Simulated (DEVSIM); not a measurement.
System: TiN/TiO2/p-In0.53Ga0.47As capacitor, at 500 K.

| layer (left to right) | material | thickness (nm) | Na (cm⁻³) |
|---|---|---|---|
| 1 | TiO2 | 3.80 | - |
| 2 | In0.53Ga0.47As | 6600 | 7.4e15 |

Metal gate on the left, work function 4.7 eV. Fixed charge at the semiconductor interface -2.2e11 cm⁻² (in units of +e); no interface traps.

This is a model device: material constants are rounded textbook-type values typed into the input, and sizes, dopings and lifetimes were drawn at random. Values at 300 K; Nc and Nv go as T^1.5, mobilities as T to minus their exponent, the gap by Varshni's rule with the affinity fixed.

| parameter | TiO2 | In0.53Ga0.47As |
|---|---|---|
| gap (eV) | 3.2 | 0.74 |
| affinity (eV) | 3.9 | 4.51 |
| permittivity | 60 | 13.9 |
| Nc (cm⁻³) | - | 2.1e17 |
| Nv (cm⁻³) | - | 7.7e18 |
| Varshni α (eV/K) | - | 0.00035 |
| Varshni β (K) | - | 190 |

Simulated with DEVSIM: 1D Poisson equation in equilibrium, Boltzmann statistics, complete ionisation; no quantum confinement or tunnelling. Metal contacts follow the ideal Schottky-Mott rule: no Fermi-level pinning, no interface dipoles.

Tabulate band edges, carrier densities and field at -0.1 V on the gate.

Energies count from the Fermi level of the right contact; mesh points crowd at the junctions.

```tsv
x (μm)	Ec (eV)	Ev (eV)	n (cm⁻³)	p (cm⁻³)	field (V/cm)
0.000	0.900	-2.300	< 1e2	< 1e2	8200
0.001114	0.901	-2.299	< 1e2	< 1e2	8200
0.002442	0.902	-2.298	< 1e2	< 1e2	8200
0.003620	0.903	-2.297	< 1e2	< 1e2	8200
0.005537	0.294	-0.383	4.9e14	2.3e15	6600
0.009174	0.297	-0.381	4.6e14	2.4e15	6400
0.01689	0.301	-0.376	4.1e14	2.7e15	5900
0.04478	0.315	-0.362	3.0e14	3.7e15	4200
0.09769	0.331	-0.346	2.1e14	5.4e15	2100
0.2099	0.343	-0.334	1.6e14	7.1e15	410
0.4701	0.346	-0.332	1.5e14	7.5e15	≈ 0
1.385	0.346	-0.332	1.5e14	7.5e15	≈ 0
3.121	0.346	-0.332	1.5e14	7.5e15	≈ 0
4.985	0.346	-0.332	1.5e14	7.5e15	≈ 0
6.057	0.346	-0.332	1.5e14	7.5e15	≈ 0
6.362	0.346	-0.332	1.5e14	7.5e15	≈ 0
6.494	0.346	-0.332	1.5e14	7.5e15	≈ 0
6.556	0.346	-0.332	1.5e14	7.5e15	≈ 0
6.588	0.346	-0.332	1.5e14	7.5e15	≈ 0
6.598	0.346	-0.332	1.5e14	7.5e15	≈ 0
6.602	0.346	-0.332	1.5e14	7.5e15	≈ 0
6.604	0.346	-0.332	1.5e14	7.5e15	≈ 0
```
